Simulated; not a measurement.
Base system: Pt in the fcc (Cu type) structure (space group Fm-3m, No. 225; relaxed with 0.1 eV smearing).

```xyz
1
Lattice="0.0000 1.9859 1.9859 1.9859 0.0000 1.9859 1.9859 1.9859 0.0000" Properties=species:S:1:pos:R:3 pbc="T T T"
Pt     0.0000     0.0000     0.0000
```

Cartesian axes are those of the cell as printed.

Method: PBE/PAW, no SOC, earlier PAW set.

Base values:

| Property | Result |
|---|---|
| Shortest interatomic distance | 2.809 Å |

One thing is altered: tensile biaxial strain of 2.49 % in the plane normal to [110], as in epitaxy on a mismatched substrate; the out-of-plane cell vector and the atoms relax.

**Question.** What happens to the in-plane stress?

**Answer.** The mean in-plane stress (compression positive) amounts to -8.1 GPa.

**Question.** What happens to the energy relative to the base?

**Answer.** The energy increases by 19 meV/atom.

**Question.** What happens to the ratio −ε⊥/ε∥?

**Answer.** The ratio −ε⊥/ε∥ amounts to 0.93.

**Question.** What does the calculation give for the shortest interatomic distance after the change?

**Answer.** The shortest interatomic distance shrinks by 0.065 Å, from 2.809 Å to 2.744 Å.

A biaxial case was relaxed in a doubled cell and then solved in the primitive one. No phonon test of stability was made. All final runs are without spin polarisation. Pt lies near a magnetic instability that expansion can trigger; it was not tested.
